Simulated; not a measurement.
A 32-atom cell of Rh vacancy + O interstitial in fcc Rh, charge 0, off equilibrium (a step of a relaxation). The numbers are results of PBE, PAW (plane waves to 420 eV), not measurements. 6×6×6 shifted k-points, no spin polarisation. The relaxation began from host sites. No random moves were made, so the site's symmetry is held. Other starts of this defect can end lower.

```
32
Lattice="7.660 0.000 0.000 0.000 7.660 0.000 0.000 0.000 7.660" Properties=species:S:1:pos:R:3 pbc="T T T"
Rh    -0.007     1.942     1.942
Rh     1.925     0.000     1.913
Rh     1.925     1.913     0.000
Rh    -0.015     0.000     3.830
Rh    -0.007     1.942     5.718
Rh     1.925     0.000     5.747
Rh     1.933     1.903     3.830
Rh    -0.015     3.830     0.000
Rh    -0.007     5.718     1.942
Rh     1.933     3.830     1.903
Rh     1.925     5.747     0.000
Rh     0.018     3.830     3.830
Rh    -0.007     5.718     5.718
Rh     1.933     3.830     5.757
Rh     1.933     5.757     3.830
Rh     3.936     0.000     0.000
Rh     3.862     1.920     1.920
Rh     5.780     0.000     1.900
Rh     5.780     1.900     0.000
Rh     3.831     0.000     3.830
Rh     3.862     1.920     5.740
Rh     5.780     0.000     5.760
Rh     5.748     1.911     3.830
Rh     3.831     3.830     0.000
Rh     3.862     5.740     1.920
Rh     5.748     3.830     1.911
Rh     5.780     5.760     0.000
Rh     3.843     3.830     3.830
Rh     3.862     5.740     5.740
Rh     5.748     3.830     5.749
Rh     5.748     5.749     3.830
O      0.962     0.000     0.000
```

Problem. Which atoms (counted from 1) feel the largest forces, and how much energy is released by the end of this relaxation?

Solution. 
```
atom     Fx    Fy    Fz  size (eV/Å)
----  -----  ----  ----  -----------
Rh16  -0.25  0.00  0.00         0.25
Rh20  -0.09  0.00  0.00         0.09
Rh24  -0.09  0.00  0.00         0.09
O32    0.08  0.00  0.00         0.08
```
Relaxation lowers the energy by 0.005 eV.
